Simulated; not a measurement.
Response to strain in HfO2

Consider HfO₂ (space group P4_2/nmc, No. 137; a = 3.6048 Å, c = 5.2650 Å). Axes: x, y, z lie along a, b, c of the conventional cell.

Strains are applied to the cell and any free atomic positions relax; under stress the whole cell relaxes.

Calculations: PBE, no spin-orbit coupling, earlier PAW set.

Notes on the quantities. pressure: mean of the normal stresses, compression positive.

```json
[
 {"case": "base", "pressure": "0.00 GPa", "smallest direct gap": "4.73 eV", "volume per atom": "11.40 Å³"},
 {"case": "isotropic strain −0.17 %", "pressure": "0.96 GPa", "smallest direct gap": "4.74 eV", "volume per atom": "11.34 Å³"},
 {"case": "isotropic strain +4.93 %", "pressure": "-18.77 GPa", "smallest direct gap": "4.43 eV", "volume per atom": "13.17 Å³"},
 {"case": "uniaxial strain ε_xx = +3.19 %", "pressure": "-6.09 GPa", "smallest direct gap": "4.56 eV", "volume per atom": "11.77 Å³"},
 {"case": "uniaxial strain ε_zz = +1.92 %", "pressure": "-2.20 GPa", "smallest direct gap": "4.75 eV", "volume per atom": "11.62 Å³"},
 {"case": "uniaxial stress, 5 GPa tension along x", "pressure": "–", "smallest direct gap": "4.63 eV", "volume per atom": "11.50 Å³"}
]
```

Spin-orbit coupling, missing from the scalar runs, can matter with Hf. Beyond what the load breaks, stability against distortions was not tested. This is not the structure that HfO2 has at room temperature and ambient pressure.
